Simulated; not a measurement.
The reference is GaSe in the beta-GaS type structure (space group P6_3/mmc, No. 194; a = 3.769 Å, c = 15.964 Å; layered, stacked along the Cartesian z axis).

(Cell as relaxed with PBE-D3(BJ).)

Levels (PAW, earlier PAW set): PBE-D3(BJ) (420 eV, spin-orbit coupling left out); r2SCAN+rVV10 (500 eV, without spin-orbit coupling).

Each level relaxes its own structure.

```tsv
base	PBE-D3(BJ)	r2SCAN+rVV10
volume per atom	24.55 Å³	24.57 Å³
lattice parameter a	376.9 pm	375.3 pm
band gap	0.87 eV	1.47 eV
```

Now apply this change: a free-standing slab of 1 layer (4 atoms, 4 a layer) is cut normal to the stacking axis, with 15 Å of vacuum and the in-plane cell relaxed.

```json
[
 {"quantity": "electron mass (in plane)", "PBE-D3(BJ)": "0.15 mₑ (at Γ)", "r2SCAN+rVV10": "(withheld)"},
 {"quantity": "shift of the gap caused by the change", "PBE-D3(BJ)": "+1.19 eV", "r2SCAN+rVV10": "(withheld)"},
 {"quantity": "band gap", "PBE-D3(BJ)": "2.05 eV", "r2SCAN+rVV10": "(withheld)"}
]
```

Question: What does r2SCAN+rVV10 give?

Answer: 
- electron mass (in plane), r2SCAN+rVV10: 0.17 mₑ (at Γ)
- shift of the gap caused by the change, r2SCAN+rVV10: +1.12 eV
- band gap, r2SCAN+rVV10: 2.59 eV

PBE-D3(BJ)'s shift of the gap caused by the change lies 0.07 eV above r2SCAN+rVV10's; PBE-D3(BJ)'s band gap lies 0.54 eV below r2SCAN+rVV10's. Neither level is exact; r2SCAN+rVV10 is the comparison here, not a measurement.

Effective masses come from finite differences of ±0.01 Å⁻¹. Whether these cells are dynamically stable was not tested.
